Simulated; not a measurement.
LiNbO₃ (R-3c, No. 167; start COD 2101178; high-temperature phase): band gap by level of theory

No measured value is used here.

```json
[
 {"level (code)": "LDA", "value (eV)": "2.35", "cell (Å³/atom)": "11.17"},
 {"level (code)": "PBEsol", "value (eV)": "2.37", "cell (Å³/atom)": "11.17"},
 {"level (code)": "r²SCAN+SOC", "value (eV)": "(withheld)", "cell (Å³/atom)": "11.17"},
 {"level (code)": "r²SCAN+rVV10", "value (eV)": "3.00", "cell (Å³/atom)": "10.54"}
]
```

Q: What belongs in the gaps?

A: 
- r²SCAN+SOC, value (eV): 2.80 (indirect)

Computed values are for a static lattice. Spin–orbit coupling is included only where a level's name says +SOC; with heavier elements it mostly lowers gaps and can invert bands.  r²SCAN+rVV10: the relaxation could not lower the start's symmetry, so the cell can be a saddle point above a distorted one. Values are at the measured cell; r²SCAN+rVV10 at the level's own relaxed cell. Cutoffs differ between the levels. The program's density-functional and Hartree–Fock values are scalar-relativistic unless marked +SOC, with PAW data made under PBE.
